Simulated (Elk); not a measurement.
Elk run on ZnCu2GeS4 (I-4, 8 atoms in the cell): self-consistent single point.

Method: PBE, all-electron FP-LAPW, Elk's shipped species files, default APW+lo basis (Elk 10.2.4).

The change in words: lattice scaled by 0.98. Reference geometry:
```xyz
8
Lattice="-2.6864 2.6864 5.3812 2.6864 -2.6864 5.3812 2.6864 2.6864 -5.3812" Properties=species:S:1:pos:R:3 pbc="T T T"
Cu     0.0000     0.0000     0.0000
Cu     0.0000     2.6864     2.6906
Zn     2.6864     0.0000     2.6906
Ge     0.0000     0.0000     5.3812
S      1.3754     1.3808     4.0036
S      1.3110     1.3056    -1.3776
S      1.3808    -1.3754     6.7588
S      1.3056     4.0618     1.3776
```

Reference input (self-consistent single point, DFT, PBE, all-electron FP-LAPW, Elk's shipped species files, default APW+lo basis): xctype = 20; rgkmax = 7; stype = 0; swidth = 0.00367493 Ha; ngridk = 4 4 4. This run's input differs from it in these lines:

```diff
@@ -16,8 +16,8 @@
 scale
-  12.44795421
+  12.19899528
 
 avec
-   -0.4078222506    0.4078222506    0.8169222875
-    0.4078222506   -0.4078222506    0.8169222875
-    0.4078222506    0.4078222506   -0.8169222875
+   -0.4078222331    0.4078222331    0.8169223050
+    0.4078222331   -0.4078222331    0.8169223050
+    0.4078222331    0.4078222331   -0.8169223050
```

Log, with long lists cut:

```
│ Self-consistent loop started │
│ Loop number : 1 │
 total energy                :     -8776.29876678
│ Loop number : 2 │
 total energy                :     -8779.99295568
RMS change in Kohn-Sham potential (target) :   0.5178830736     (  0.1000000000E-05)
Absolute change in total energy (target)   :    3.694188896     (  0.1000000000E-03)
│ Loop number : 3 │
 total energy                :     -8778.29555230
RMS change in Kohn-Sham potential (target) :   0.5288583984     (  0.1000000000E-05)
Absolute change in total energy (target)   :   0.7738561520     (  0.1000000000E-03)
│ Loop number : 4 │
   [... lines left out ...]
Absolute change in total energy (target)   :   0.1270315042E-02 (  0.1000000000E-03)
│ Loop number : 17 │
 total energy                :     -8802.62605185
RMS change in Kohn-Sham potential (target) :   0.1392368557E-05 (  0.1000000000E-05)
Absolute change in total energy (target)   :   0.3437480864E-03 (  0.1000000000E-03)
│ Loop number : 18 │
 total energy                :     -8802.62593864
RMS change in Kohn-Sham potential (target) :   0.5154270083E-06 (  0.1000000000E-05)
Absolute change in total energy (target)   :   0.2727377432E-04 (  0.1000000000E-03)
Convergence targets achieved

│ Loop number : 19 │

Energies :
 Fermi                       :     0.206566631579
 total energy                :     -8802.62590842

Density of states at Fermi energy :    1.459824729
 (states/Hartree/unit cell)

Estimated indirect band gap :   0.1057336118E-01
 from k-point      1 to k-point      1
Estimated direct band gap   :   0.1057336118E-01
 at k-point      1

Charges :
 core                        :    94.00000000
 valence                     :    90.00000000
 interstitial                :    14.02041833
 muffin-tins (core leakage)
  species :    1 (Cu)
   atom    1                 :    27.89367402     (  0.4921355360E-03)
   atom    2                 :    27.89639035     (  0.4922762846E-03)
  species :    2 (Zn)
   atom    1                 :    28.90637254     (  0.1522986085E-03)
   [... lines left out ...]
   atom    2                 :    13.69376986     (  0.4058704828E-03)
   atom    3                 :    13.69376986     (  0.4058704828E-03)
   atom    4                 :    13.69376986     (  0.4058704828E-03)
 total in muffin-tins        :    169.9795817
 total calculated charge     :    183.9511591
 total charge                :    184.0000000
 error                       :   0.4884085173E-01

│ Self-consistent loop stopped │
```

The run converged in 19 iterations. The count includes the last loop, which Elk runs after its targets are met. 

The starting cell was generated: these elements placed on a structure prototype, without a prior relaxation; it need not be a known phase or ordering of this composition. Its lattice was rescaled by a random factor within 2.5 % of one. For this run, on top of that: lattice scaled by 0.98. Spin polarisation is off. Values depend on the basis (sphere radii, cutoffs, local orbitals), which need not be converged.

Cost on one core of a shared machine: roughly 3 min.
